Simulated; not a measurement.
Take HfO2 in the fluorite structure (space group Fm-3m, No. 225; a = 5.098 Å) as the base. Axes: x, y, z lie along the cube axes.

Structures relaxed with PBE, PAW, 420 eV (no SOC).

Base:

Simulated powder pattern, Cu Kα1, λ = 1.54056 Å (kinematic, ideal powder, no thermal factors, no anomalous dispersion; the 8 strongest lines at most, above 2 %, up to 2θ = 90°):

| 2θ (°) | I/Imax (%) | hkl |
|---|---|---|
| 30.35 | 100 | (111) |
| 35.18 | 34 | (200) |
| 50.60 | 51 | (220) |
| 60.15 | 45 | (311) |
| 63.13 | 9.7 | (222) |
| 74.38 | 7.8 | (400) |
| 82.40 | 19 | (331) |
| 85.03 | 14 | (420) |

One thing is altered: uniaxial strain ε_zz = +2.00 %, all other strain components held at zero; the atoms relax in the strained cell.

After the change:

Simulated powder pattern, Cu Kα1, λ = 1.54056 Å (kinematic, ideal powder, no thermal factors, no anomalous dispersion; the 8 strongest lines at most, above 2 %, up to 2θ = 90°):

| 2θ (°) | I/Imax (%) | hkl |
|---|---|---|
| 30.14 | 100 | (111) |
| 34.47 | 12 | (002) |
| 35.18 | 22 | (200) |
| 50.08 | 34 | (202) |
| 50.60 | 17 | (220) |
| 59.09 | 16 | (113) |
| 60.04 | 30 | (311) |
| 81.47 | 13 | (313) |

The indices refer to the base's conventional cell; one index is shown for lines that coincide. The space group is now I4/mmm (No. 139).

Stability against distortions was not tested. This is not the structure that HfO2 has at room temperature and ambient pressure.
